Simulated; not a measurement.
Consider the strain energy of Ge, cell A over cell B. The value is E(A) − E(B), in meV per atom.

A: Ge (diamond, Fd-3m), 2 atoms in the cell, k-point mesh 12×12×12 on the run's own vectors.
```xyz
2
Lattice="2.0371 2.0371 -2.8799 -2.0371 2.0371 2.8799 2.0371 -2.0371 2.8799" Properties=species:S:1:pos:R:3 pbc="T T T"
Ge     0.0000     0.0000     2.8799
Ge     2.0371     0.0000     1.4400
```

B: Ge (diamond, Fd-3m), 2 atoms in the cell, strained: lattice held at the given values, k-point mesh 9×9×9 on the run's own vectors.
```xyz
2
Lattice="4.0127 0.0000 0.0000 2.0064 3.4751 0.0000 2.0064 1.1584 3.2764" Properties=species:S:1:pos:R:3 pbc="T T T"
Ge     4.0127     2.3167     1.6382
Ge     6.0191     3.4751     2.4573
```

Computed with an electronic-structure code (plane waves, PAW), the program's default PAW set, cutoff 420 eV, 500 eV for r2SCAN. The structures are at rest with PBE, within the held lattices; other levels are single points on them. HSE06 runs on coarser k-point meshes, mended by the PBE difference between the two meshes. Neutral cells; Fermi-Dirac smearing of at most 0.05 eV in the solids, energies taken to zero width. The lattices are those relaxed with PBE or held as stated, so at other levels the solids can be strained, which adds to the spread. A dispersion term (D3(BJ), or D4 for r2SCAN) was computed beside these levels and is taken off wherever the name lacks it. No zero-point or thermal terms. The state moves with the level: B is free of partly filled levels with HSE06 but metallic or partly filled with PBE.

Levels: PBE, LDA, RPBE, r2SCAN, r2SCAN+D4, HSE06.

Which lies lower at each level?

Ge (diamond, Fd-3m) (A): PBE (-12), RPBE (-23); Ge (diamond, Fd-3m) (B): LDA (19), r2SCAN (8), r2SCAN+D4 (12), HSE06 (11) (values in meV/atom; within 4 meV/atom of zero counts as too close to call). The levels span 42 meV/atom, from RPBE (-23) to LDA (19). They disagree on the sign.

The program is a first-principles code.
